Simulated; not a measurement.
ZnSiP2: response to strain

The reference is ZnSiP2 in the chalcopyrite structure (space group I-42d, No. 122; a = 5.306 Å, c = 10.380 Å). Axes: x, y, z lie along a, b, c of the conventional cell.

Strains are applied to the cell and any free atomic positions relax.

Level of theory: LDA (plane waves to 420 eV, PAW, no SOC).

Notes on the quantities. energy relative to the base: free energy F.

| uniaxial strain ε_zz (%) | energy relative to the base (meV/atom) |
|---|---|
| -3 | 7.9 |
| -2.25 | ? |
| -1.5 | 2.0 |
| -0.75 | 0.5 |
| 0 | 0.0 |

**Question.** Fit ΔE = Aε² + Bε³ (ε in %) to the rows shown and predict the withheld row.

**Answer.** Least squares on the printed values gives A = 0.899 and B = 0.0071 meV/atom (largest residual 0.0 meV/atom); this predicts 4.5 meV/atom, and the run gives 4.4 meV/atom, in agreement.

Whether these cells are dynamically stable was not tested.

The program is a first-principles code.
